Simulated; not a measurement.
This concerns the surface energy of the Rh(111) slab, the mean of its two faces. Reaction: 16 Rh (fcc) → cell A.

A: a slab of Rh (fcc, Fm-3m) cut along (111), 16 atoms, hexagonal cell of 2.71 Å (6.4 Å²), symmetry P-3m1, 33.1 Å thick under 16 Å of vacuum, in-plane vectors held at the crystal's; planes from bottom to top: Rh × 16; all atoms within 0.5 Å of the crystal's sites, so no reconstruction; spin state with PBE: run without spin.

The program with PAW potentials; structures come from PBE relaxations, nuclei static, no net charge. The program runs with its default PAW set. Other levels take these structures. The lattices are those relaxed with PBE, so at other levels the solids can be strained, which adds to the spread. A dispersion term (D3(BJ), or D4 for r2SCAN) was computed beside these levels and is taken off wherever the name lacks it.

Measured surface energy, not of this face alone: 2.70 J/m² (liquid surface tension extrapolated to 0 K by a phenomenological method; average over faces; as tabulated in Patra and co-workers, 2017, arXiv:1702.08515). It is no value for one ideal face, so it sets the scale and ranks no level.

**Question.** What do the levels (PBE, LDA, PBEsol, RPBE, r2SCAN) give beside the measured value?

**Answer.** 
```json
[
 {"Method": "PBE", "computed (J/m²)": "2.05", "computed less measured": "-0.65"},
 {"Method": "LDA", "computed (J/m²)": "2.63", "computed less measured": "-0.07"},
 {"Method": "PBEsol", "computed (J/m²)": "2.44", "computed less measured": "-0.26"},
 {"Method": "RPBE", "computed (J/m²)": "1.81", "computed less measured": "-0.89"},
 {"Method": "r2SCAN", "computed (J/m²)": "2.27", "computed less measured": "-0.43"}
]
```

The levels span 0.82 J/m², from RPBE (1.81) to LDA (2.63).
